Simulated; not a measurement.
## A computed series for Ir: response to strain

Start from Ir in the fcc (Cu type) structure (space group Fm-3m, No. 225; a = 3.872 Å; relaxed with 0.1 eV smearing). Axes: x, y, z lie along the cube axes.

Strains are applied to the cell and any free atomic positions relax; under biaxial strain the out-of-plane vector relaxes too.

Calculations: DFT with PBE, PAW potentials and a 420 eV plane-wave cutoff, without spin-orbit coupling.

```json
[
 {"biaxial strain, plane normal [111], relaxed out of plane (%)": "-2.5", "out-of-plane strain (%)": "1.32"},
 {"biaxial strain, plane normal [111], relaxed out of plane (%)": "-2.08", "out-of-plane strain (%)": "1.09"},
 {"biaxial strain, plane normal [111], relaxed out of plane (%)": "-1.67", "out-of-plane strain (%)": "?"},
 {"biaxial strain, plane normal [111], relaxed out of plane (%)": "-1.25", "out-of-plane strain (%)": "0.65"},
 {"biaxial strain, plane normal [111], relaxed out of plane (%)": "-0.83", "out-of-plane strain (%)": "0.43"},
 {"biaxial strain, plane normal [111], relaxed out of plane (%)": "-0.42", "out-of-plane strain (%)": "0.22"},
 {"biaxial strain, plane normal [111], relaxed out of plane (%)": "0", "out-of-plane strain (%)": "0.00"}
]
```

Problem. Fit ε⊥ = −νε + γε² (strains in %) to the rows shown and predict the withheld row.

Solution. Least squares on the printed values gives ν = 0.51 (the biaxial Poisson response) and γ = 0.006 (largest residual 0.00 %); this predicts 0.87 %, and the run gives 0.87 %, in agreement.

Stability against distortions was not tested. The final runs are not spin-polarised.
